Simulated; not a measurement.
Cost and result by functional for the adsorption energy of Cl on the 1x1 (01-12) surface of corundum (cut with top plane 2 O), one in a 1x1 cell, started at the site 'hollow O', in the program (plane waves, PAW). Single points on the PBE structure, on one kind of machine; costs are rough ratios of the slab run's core time (references not counted) to the cheapest single point. r2SCAN's cost holds its higher cutoff (500 against 420 eV). Differences are taken against r2SCAN for comparison alone: no measured value is at hand, so the table doesn't rank accuracy. The points keep PBE's geometry, so the relaxation of a polaron and the settling of charge on one site are left out.

Host crystal: corundum, with a band gap (PBE, scalar-relativistic without spin-orbit coupling).

Model: 31-atom slab, 9.1 Å thick at the start under the adsorbate (thin: gaps and levels are the slab's own), 4x4x1 mesh, Fermi-Dirac 0.01 eV, dipole correction, 14 atoms held, the rest relaxed; no symmetry held; spin-polarised, ending with about 1.0 μB a cell; orders that need a larger cell were not tried, no spin-orbit, no U, no dispersion correction. At the end it is bonded to Al. In PBE it is, or lies within 0.03 eV of, the lowest of the starts that converged. These notes are the PBE run's. RPBE: The program's check for a lower electronic state was not made. r2SCAN: The program's check for a lower electronic state was not made. Adsorption energies are against ½ Cl2(g). A negative adsorption energy means that the adsorbate is more stable on the surface than in its reference.

```csv
functional,relative cost,adsorption energy (eV),less r2SCAN (eV)
RPBE,1,0.16,0.23
r2SCAN,2,-0.07,0.00
PBE (the relaxed run's value),–,0.06,0.13
```

The values span 0.23 eV, while the single points' costs differ by a factor of roughly 2. Differences are of unrounded values.

The program is an electronic-structure code.
